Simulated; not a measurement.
A calculation on SiF4 (I-43m, No. 217) returned lattice constant a 5.658 Å, cohesive energy 5.25 eV/atom.

Which level of theory produced these numbers?
A) HSE06
B) r²SCAN
C) PBEsol
D) PBE0

C, PBEsol

The others give: r²SCAN 5.367 Å, 5.02 eV/atom; HSE06 5.694 Å, 4.86 eV/atom; PBE0 5.695 Å, 4.85 eV/atom.

Unless a cell is named, each level is at its own relaxed cell (HSE06 18.46, PBE0 18.47, PBEsol 18.12, r²SCAN 15.46 Å³/atom).

Caveats: the relaxation could not lower the start's symmetry, so the cell can be a saddle point above a distorted one (r²SCAN, HSE06, PBE0, PBEsol). The program's density-functional and Hartree–Fock values are scalar-relativistic unless marked +SOC, with PAW data made under PBE.
